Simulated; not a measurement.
Take BN in the rock salt structure (space group Fm-3m, No. 225; a = 3.483 Å; a hypothetical phase, not in the database extracts checked) as the base. Axes: x, y, z lie along the cube axes.

Method: PBEsol (PAW, no spin-orbit coupling).

Free-standing slabs (2 atom(s) a layer) normal to the z axis with 15 Å of vacuum; in-plane cell held at bulk.

One change was made to it. Results:

```json
[
 {"quantity": "shortest interatomic distance", "base": "1.741 Å", "after": "1.569 Å"},
 {"quantity": "excess energy per area of both faces (slab less bulk energy over the cell's area)", "base": "–", "after": "0.84 J/m²"}
]
```

Which change produced these results?
(A) 2 layers
(B) 4 layers
(C) 3 layers

B, 4 layers. For comparison, the excess energy per area of both faces in the other runs: 2 layers gives 0.70 J/m²; 3 layers gives 1.4 J/m². On relaxing, the 4 layers pair up into two bilayers, with short B–N bonds inside each and a wider gap between them, so the excess energy is not twice the surface energy of rock salt BN. The 3-layer slab kept a mirror plane through its middle layer, which rules out such pairing.

The excess energy carries the mismatch between the slab's and the bulk's meshes. Whether these cells are dynamically stable was not tested. The final runs are not spin-polarised.
